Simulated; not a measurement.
```yaml
crystal:
  lattice:
    - [3.02294, 5.23208, -0.00484]
    - [3.01960, -5.23015, -0.00002]
    - [-1.50614, -0.86961, -5.89155]
  atoms:
    - { symbol: Ga, position: [0.50000, 0.25111, 0.50000] }
    - { symbol: Ga, position: [0.50000, 0.74889, 0.50000] }
    - { symbol: Ga, position: [0.00402, 0.25201, 0.50738] }
    - { symbol: Ga, position: [0.99598, 0.74799, 0.49262] }
    - { symbol: Cu, position: [0.00000, 0.50000, 0.00000] }
    - { symbol: Cu, position: [0.00000, 0.00000, 0.00000] }
    - { symbol: Cu, position: [0.50000, 0.50000, 0.00000] }
    - { symbol: Ag, position: [0.50000, 0.00000, 0.00000] }
    - { symbol: O, position: [0.10569, 0.05648, 0.32058] }
    - { symbol: O, position: [0.10569, 0.54921, 0.32058] }
    - { symbol: O, position: [0.62136, 0.06068, 0.34608] }
    - { symbol: O, position: [0.60665, 0.55332, 0.32227] }
    - { symbol: O, position: [0.89431, 0.45079, 0.67942] }
    - { symbol: O, position: [0.89431, 0.94352, 0.67942] }
    - { symbol: O, position: [0.39335, 0.44668, 0.67773] }
    - { symbol: O, position: [0.37864, 0.93932, 0.65392] }
```

Values marked by level come from PBE (plane waves to 420 eV, PAW); HSE06 (plane waves to 420 eV, PAW). Geometries and values that name no level are of the first. Spin–orbit coupling is left out; PBE gaps are too small against experiment. Its k-point mesh 5×4×4, Fermi–Dirac width 0.01 eV. HSE06 ran on meshes of its own (3×3×3); its edges and gaps are taken over the mesh and over extra points off it, mostly where PBE has its edges.

Q: Give the composition and order of this alloy cell, and its volume, bond lengths and gap.

A: A 16-atom cell of (Cu,Ag)GaO2 started in the delafossite structure, site fractions Cu 0.750, Ag 0.250, short-range order -0.33 in the first shell of the mixed sites (0 is random, a negative value favours unlike neighbours), space group C2/m at the end, an ordered arrangement that its symmetry holds.
```
Item                                                                                   Value
----------------------------------------------  --------------------------------------------
volume per atom                                                                     11.64 Å³
Ga–O bonds                                      2.020 Å on average, from 1.968 to 2.047 (24)
Cu–O bonds                                       1.893 Å on average, from 1.889 to 1.899 (6)
Ag–O bonds                                       2.040 Å on average, from 2.040 to 2.040 (2)
PBE gap over the mesh and listed points off it                                       0.62 eV
HSE06 gap (3×3×3 mesh)                                                               2.04 eV
```
